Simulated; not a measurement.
Consider Cd in the hcp (Mg type) structure (space group P6_3/mmc, No. 194; a = 2.962 Å, c = 5.801 Å).

Level of theory: r2SCAN (PAW; 500 eV plane waves; no spin-orbit coupling), earlier PAW set.

Before the change:

- Lattice parameter a: 5.597 bohr
- c/a ratio: 1.958

Now apply this change: a hydrostatic pressure of 0.7 GPa.

Problem. Estimate the effect on the lattice parameter a and c/a ratio.

Solution. The lattice parameter a falls by 0.014 bohr (5.597 bohr → 5.583 bohr); the c/a ratio drops by 0.0128, from 1.958 to 1.946.

Load acts through the strain it causes; cell and atoms are relaxed under it. Whether these cells are dynamically stable was not tested. Both cells were relaxed on an 18 × 18 × 8 k-mesh; the c/a ratio of Cd is sensitive to the mesh, and at this level it comes out larger than measured.
